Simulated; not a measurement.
Consider a periodic stack without vacuum, MoP (1 0 0) on alpha cristobalite (0 0 1) (film strained to the substrate, started from cuts of the bulks and a machine-learned relaxation; slabs Si14O32 and Mo20P20, which can lie off the formulas): substrate slab Si14O32, film Mo20P20, surface cells [[-1, 1], [-1, -1]] and [[-2, 1], [-1, -2]], film strained by -0.8 and +0.7 %, outermost planes O/O and P/Mo as cut, which need not be the usual terminations and can put a slab off its formula. Its start:

```
CELL_PARAMETERS angstrom
      7.18852     0.00000     0.09748
      0.00000     7.18852     0.01969
      0.37140     1.87233    26.46281
ATOMIC_POSITIONS crystal
  Si 0.23424 0.93814 0.21344
  Si 0.74305 0.43582 0.20369
  Si 0.82105 0.97392 0.07296
  Si 0.32040 0.46717 0.07016
  Si 0.51944 0.74826 0.13961
  Si 0.03948 0.22239 0.14274
  Si 0.51947 0.14342 0.27559
  Si 0.00235 0.63169 0.27727
  O  0.38018 0.98729 0.25615
  O  0.88435 0.48222 0.24798
  O  0.34444 0.84465 0.16738
  O  0.85979 0.34781 0.15746
  O  0.64330 0.91424 0.11033
  O  0.20077 0.34799 0.11364
  O  0.64072 0.62539 0.18121
  O  0.13031 0.12973 0.19399
  O  0.46050 0.34203 0.03538
  O  0.89628 0.80776 0.04019
  O  0.58833 0.28651 0.22813
  O  0.07213 0.79806 0.23666
  O  0.77249 0.13679 0.02724
  O  0.18680 0.56059 0.02691
  O  0.44457 0.61419 0.09825
  O  0.97804 0.05794 0.10796
  Si 0.20757 0.85524 0.48577
  Si 0.74702 0.34890 0.47997
  Si 0.78340 0.89605 0.34473
  Si 0.29285 0.41113 0.34545
  Si 0.51826 0.65933 0.41855
  Si 0.01468 0.14601 0.40992
  O  0.31766 0.93079 0.53449
  O  0.91822 0.36656 0.52086
  O  0.34528 0.72967 0.45331
  O  0.82482 0.22511 0.43552
  O  0.62827 0.83583 0.38925
  O  0.13588 0.31971 0.38478
  O  0.66506 0.54291 0.45475
  O  0.14185 0.03650 0.45179
  O  0.41299 0.25229 0.31932
  O  0.86642 0.70987 0.32110
  O  0.57989 0.23522 0.51356
  O  0.02323 0.73997 0.51097
  O  0.69626 0.03471 0.30049
  O  0.18734 0.53827 0.30203
  O  0.43490 0.53312 0.37631
  O  0.95536 0.00503 0.36824
  Mo 0.52793 0.32225 0.65991
  Mo 0.73690 0.93251 0.64848
  Mo 0.12377 0.12620 0.65150
  Mo 0.34482 0.70955 0.65281
  Mo 0.93436 0.52602 0.64742
  P  0.19919 0.90637 0.58918
  P  0.46646 0.50805 0.58526
  P  0.94474 0.76749 0.57196
  P  0.90362 0.29025 0.58220
  P  0.60839 0.22280 0.57757
  Mo 0.71916 0.38799 0.75899
  Mo 0.91538 0.98972 0.75787
  Mo 0.31751 0.18639 0.75788
  Mo 0.52007 0.79518 0.75668
  Mo 0.11657 0.59275 0.75697
  P  0.42736 0.00682 0.68653
  P  0.64364 0.61870 0.68716
  P  0.02810 0.81235 0.68709
  P  0.21949 0.41145 0.68783
  P  0.82689 0.21184 0.68914
  Mo 0.89573 0.46014 0.86105
  Mo 0.09034 0.04338 0.86444
  Mo 0.49208 0.29125 0.86519
  Mo 0.73951 0.83397 0.86790
  Mo 0.32098 0.66081 0.86274
  P  0.61259 0.07882 0.79686
  P  0.81305 0.68083 0.79228
  P  0.21341 0.87781 0.79348
  P  0.41399 0.48451 0.79172
  P  0.01514 0.27628 0.79302
  Mo 0.32349 0.48446 0.96536
  Mo 0.25067 0.08951 0.95473
  Mo 0.58856 0.21854 0.97207
  Mo 0.88271 0.93516 0.96818
  Mo 0.53325 0.81551 0.95748
  P  0.78503 0.14913 0.89891
  P  0.04647 0.71471 0.91606
  P  0.41796 0.96786 0.88376
  P  0.62302 0.53172 0.91805
  P  0.17290 0.35055 0.89685
```

The start was prepared with a machine-learned potential, and the result is one local minimum, with the in-plane cell held and forces under 0.04 eV/Å; the film can end far from its bulk form.

The numbers are results of PBE (plane waves to 420 eV, PAW), not measurements. Scalar-relativistic, without spin–orbit coupling; the runs are not spin-polarised; PBE gaps are too small against experiment. Its k-point mesh 4×4×1, Fermi–Dirac width 0.05 eV.

Question: Predict the relaxed interface.

Answer: 
* **period**: 26.18 Å
* **heights between the nearest atoms of the two slabs at the two interfaces**: 1.43 and 0.94 Å
* **Mo–O contacts across the interfaces within 1.22 times the sum of covalent radii**: 8, mean 2.15 Å
* **O–P contacts across the interfaces within 1.22 times the sum of covalent radii**: 4, mean 1.67 Å
* **Mo–Si contacts across the interfaces within 1.22 times the sum of covalent radii**: 2, mean 2.90 Å
